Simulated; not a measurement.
This concerns the energy of cell A over Cu (fcc) and Al (fcc). Reaction: 27 Cu (fcc) + 21 Al (fcc) → cell A. A negative value means that the right-hand side lies lower. The value is per atom of the right-hand side.

Cell A: a periodic stack of composition Al21Cu27, 5.65 g/cm³, strained in plane, with a, b and their angle held at those of Cu (fcc, Fm-3m); spin state with PBE: run without spin, k-point mesh 6×6×3.
```
CELL_PARAMETERS angstrom
      7.70007     0.00000     0.00000
      3.85004     6.66846     0.00000
      0.00000     0.00000    13.05463
ATOMIC_POSITIONS crystal
  Cu 0.56337 0.54368 0.98869
  Cu 0.78380 0.43835 0.14673
  Cu 0.66667 0.66667 0.29435
  Cu 0.55443 0.20997 0.00880
  Cu 0.78231 0.11090 0.16160
  Cu 0.65650 0.33955 0.32225
  Cu 0.54368 0.89295 0.98869
  Cu 0.77785 0.78380 0.14673
  Cu 0.68069 0.98577 0.31996
  Cu 0.23559 0.55443 0.00880
  Cu 0.44649 0.44451 0.16477
  Cu 0.33353 0.68069 0.31996
  Cu 0.20997 0.23559 0.00880
  Cu 0.44451 0.10901 0.16477
  Cu 0.33333 0.33333 0.32941
  Cu 0.21883 0.89705 0.98741
  Cu 0.43835 0.77785 0.14673
  Cu 0.33955 0.00394 0.32225
  Cu 0.89295 0.56337 0.98869
  Cu 0.10901 0.44649 0.16477
  Cu 0.00394 0.65650 0.32225
  Cu 0.88412 0.21883 0.98741
  Cu 0.11090 0.10679 0.16160
  Cu 0.98577 0.33353 0.31996
  Cu 0.89705 0.88412 0.98741
  Cu 0.10679 0.78231 0.16160
  Cu 0.00000 0.00000 0.33171
  Al 0.66667 0.66667 0.47873
  Al 0.90079 0.62046 0.65622
  Al 0.72284 0.85737 0.82649
  Al 0.83268 0.23786 0.48763
  Al 0.05815 0.18813 0.65743
  Al 0.85737 0.41979 0.82649
  Al 0.40102 0.50280 0.48546
  Al 0.62046 0.47875 0.65622
  Al 0.41979 0.72284 0.82649
  Al 0.50280 0.09617 0.48546
  Al 0.75372 0.05815 0.65743
  Al 0.56677 0.30615 0.83324
  Al 0.09617 0.40102 0.48546
  Al 0.33333 0.33333 0.66113
  Al 0.12709 0.56677 0.83324
  Al 0.23786 0.92946 0.48763
  Al 0.47875 0.90079 0.65622
  Al 0.30615 0.12709 0.83324
  Al 0.92946 0.83268 0.48763
  Al 0.18813 0.75372 0.65743
  Al 0.00000 0.00000 0.82506
```

Reference: Cu (fcc, Fm-3m), 9 atoms in the cell, the relaxed perfect crystal repeated, atoms not moved again; spin state with PBE: run without spin, k-point mesh 6×6×17 on the run's own vectors.

Reference: Al (fcc, Fm-3m), 1 atom in the cell, k-point mesh 26×26×26 on the run's own vectors. Conventional cell: a = b = c = 4.042 Å, α = β = γ = 90.00°.

Plane-wave PAW calculations with the program, its default PAW set, cutoff 420 eV, 500 eV for r2SCAN. The structures are at rest with PBE, within the held lattices; other levels are single points on them. Neutral cells; Fermi-Dirac smearing of at most 0.10 eV in the solids, energies taken to zero width. The lattices are those relaxed with PBE or held as stated, so at other levels the solids can be strained, which adds to the spread. Larger cells are relaxed from a start prepared with the learned potential CHGNet, on a coarser mesh till forces fall under 0.03 eV/Å, which some starts already meet. A dispersion term (D3(BJ), or D4 for r2SCAN) was computed beside these levels and is taken off wherever the name lacks it. The PAW files were made for PBE and serve at the other functionals too. Space groups of crystals are read within 0.01 Å. Static lattices, no vibrational contributions. The structures are the rest points that the relaxations reached, not proven lowest. Values are for these cell sizes. Cell A has symmetry P3 within 0.02 Å and got no random move, so less symmetric positions, which may lie lower, weren't tried.

Levels: PBE, PBE+D3(BJ), r2SCAN, r2SCAN+D4.

Question: Do the levels agree on the sign?

Answer: downhill: PBE (-7); uphill: PBE+D3(BJ) (7); too close to call: r2SCAN (-3), r2SCAN+D4 (1) (values in meV/atom; within 6 meV/atom of zero counts as too close to call). The levels shown span 14 meV/atom, from PBE (-7) to PBE+D3(BJ) (7). They disagree on the sign.
